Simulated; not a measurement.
The parent structure is GaSe in the beta-GaS type structure (space group P6_3/mmc, No. 194; a = 3.7536 Å, c = 16.1179 Å; layered, stacked along the Cartesian z axis).

All numbers come from r2SCAN+rVV10/PAW, no SOC.

For the base:

| Item | Value |
|---|---|
| Valence-band top at Γ | 0.00, -1.26, -1.26 eV |
| Band gap | 1.47 eV |
| Electron mass | 0.15 mₑ along c, 0.14 mₑ across (at Γ) |

Now apply this change: every lattice vector is stretched by 1.96 %, atoms relaxed at fixed cell.

Estimate the effect on the energy relative to the base, valence-band top at Γ, band gap and electron mass.

The energy grows by 9.1 meV/atom; the valence-band top at Γ (three highest levels, from the VBM) goes from 0.00, -1.26, -1.26 eV to 0.00, -1.30, -1.36 eV; the band gap decreases by 0.294 eV (1.47 eV → 1.17 eV); the electron mass becomes 0.16 mₑ along c, 0.13 mₑ across (at Γ) (base: 0.15 mₑ along c, 0.14 mₑ across (at Γ)).

The cells carry an imposed strain or load. Effective masses come from finite differences of ±0.01 Å⁻¹. Stability against distortions was not tested.
